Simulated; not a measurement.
Competing hops of O vacancy in TiO2 (Pbca), charge state +2

System: O vacancy in TiO2 (Pbca) (charge state +2). Level of theory: PBE, PAW (plane waves to 420 eV).

Cell of 96 host sites held at the relaxed PBE lattice; the Γ point alone; Fermi-Dirac width 0.01 eV, spin-restricted; finite-size errors left in. No zero-point or tunnelling terms. The charge state is imposed; whether it is stable for some Fermi level was not computed. Forms of the defect that were not tried may lie lower.

Barriers: single points on a 2×2×2 k-point mesh shifted by half a step at the bands' geometries.

```json
[
 {"Route": "one O atom jumps into the vacancy from a nearby O site", "Start site over the lowest site run (eV)": "0.00", "Hop (Å)": "1.52", "Forward barrier (eV)": "0.08", "Backward barrier (eV)": "0.08", "Neighbours at the start": "Ti at 1.84, Ti at 1.84 Å", "Neighbours at the saddle": "2 Ti at 1.80 Å", "Saddle order": "not checked, on a symmetry element", "Forward, on the band's own sampling (eV)": "0.07"},
 {"Route": "one O atom jumps into the vacancy from a nearby O site", "Start site over the lowest site run (eV)": "0.45", "Hop (Å)": "2.20", "Forward barrier (eV)": "0.04", "Backward barrier (eV)": "0.49", "Neighbours at the start": "Ti at 1.95, Ti at 1.99, Ti at 2.03 Å", "Neighbours at the saddle": "Ti at 1.84, Ti at 1.87 Å", "Saddle order": "not checked", "Forward, on the band's own sampling (eV)": "0.05"},
 {"Route": "one O atom jumps into the vacancy from a nearby O site", "Start site over the lowest site run (eV)": "0.45", "Hop (Å)": "2.54", "Forward barrier (eV)": "0.77", "Backward barrier (eV)": "0.77", "Neighbours at the start": "O at 2.51; 2 Ti at 1.97, Ti at 2.01 Å", "Neighbours at the saddle": "Ti at 1.85, Ti at 2.19, Ti at 2.24 Å", "Saddle order": "not checked", "Forward, on the band's own sampling (eV)": "0.78"},
 {"Route": "one O atom jumps into the vacancy from a nearby O site", "Start site over the lowest site run (eV)": "0.45", "Hop (Å)": "2.50", "Forward barrier (eV)": "1.01", "Backward barrier (eV)": "1.46", "Neighbours at the start": "Ti at 1.88, Ti at 2.01, Ti at 2.02 Å", "Neighbours at the saddle": "Ti at 1.83, Ti at 2.11 Å", "Saddle order": "not checked", "Forward, on the band's own sampling (eV)": "0.98"},
 {"Route": "one O atom jumps into the vacancy from a nearby O site", "Start site over the lowest site run (eV)": "0.45", "Hop (Å)": "2.81", "Forward barrier (eV)": "1.02", "Backward barrier (eV)": "1.02", "Neighbours at the start": "Ti at 1.90, Ti at 1.92, Ti at 2.17 Å", "Neighbours at the saddle": "Ti at 1.76 Å", "Saddle order": "not checked", "Forward, on the band's own sampling (eV)": "1.01"}
]
```

Paths come from nudged elastic bands with a climbing image. Of the routes that converged and passed our checks, the lowest saddle point lies 0.084 eV above the lowest of the sites run (one O atom jumps into the vacancy from a nearby O site); other sites, such as split forms, and other routes may lie lower. A band can be held on a symmetry element, so unchecked saddle points there may be too high.
